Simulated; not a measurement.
## Response to strain in AlN

Base system: AlN in the zinc blende structure (space group F-43m, No. 216; a = 4.378 Å). Axes: x, y, z lie along the cube axes.

Strains are applied to the cell and any free atomic positions relax.

Computed with PBEsol (plane waves to 420 eV, PAW, no spin-orbit coupling).

Notes on the quantities. pressure: mean of the normal stresses, compression positive.

```tsv
case	band gap	smallest direct gap	shortest interatomic distance	pressure
base	3.19 eV	4.06 eV	189.6 pm	-0.1 kbar
tensor shear ε_xy = +0.29 %	3.17 eV	4.03 eV	189.4 pm	-0.1 kbar
tensor shear ε_xy = +1.43 %	3.04 eV	3.91 eV	188.8 pm	0.4 kbar
tensor shear ε_xy = +0.86 %	3.11 eV	3.98 eV	189.1 pm	0.1 kbar
tensor shear ε_xy = +1.71 %	3.01 eV	3.88 eV	188.7 pm	0.6 kbar
tensor shear ε_xy = +2.00 %	2.97 eV	3.85 eV	188.5 pm	0.9 kbar
tensor shear ε_xy = +0.57 %	3.14 eV	4.01 eV	189.3 pm	0.0 kbar
tensor shear ε_xy = +1.14 %	3.08 eV	3.95 eV	188.9 pm	0.2 kbar
```

No phonon test of stability was made. This is not the structure that AlN has at room temperature and ambient pressure.

The program is an electronic-structure code.
